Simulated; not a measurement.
Here is the system:

```
TiSb
1.0
    3.98439     0.00000     0.00000
   -1.99220     3.45058     0.00000
    0.00000     0.00000     6.19593
Ti Sb
2 2
Direct
  0.00000   0.00000   0.00000
  0.00000   0.00000   0.50000
  0.33333   0.66667   0.25000
  0.66667   0.33333   0.75000
```

Computed with PBEsol, DFPT electron-phonon coupling, linearised Boltzmann equation (plane waves, PAW, scalar-relativistic). How the cell was made: relaxed with this functional, without spin-orbit coupling.

Problem. Estimate the phonon-limited resistivity at 300 K, by direction if it differs.

Solution. 100 (x), 100 (y), 26 (z) μΩ·cm.

Problem. How long is the mean free path there?

Solution. 3.3 (x), 3.3 (y), 3.8 (z) nm, weighted by the current that each state carries. Wires not much wider than this gain resistivity from their walls.

A metal at this level (no band gap). Only scattering by harmonic phonons is included (no impurities, grain boundaries, electron-electron scattering or thermal expansion). Spin-orbit coupling is left out. Values near or above 100 μΩ·cm, or paths under about 2 nm, lie near resistivity saturation, where the Boltzmann equation overshoots. Halving the electron mesh (24x24x16) moves the resistivity by up to 1 % at 300 K, the mean free path by up to 5 %. Smearing 0.20 eV; phonons on a 4x4x3 q mesh, which this run doesn't test.

Formula and space group known from diffraction (Crystallography Open Database), not checked to be the room-temperature form: TiSb (P6_3/mmc).
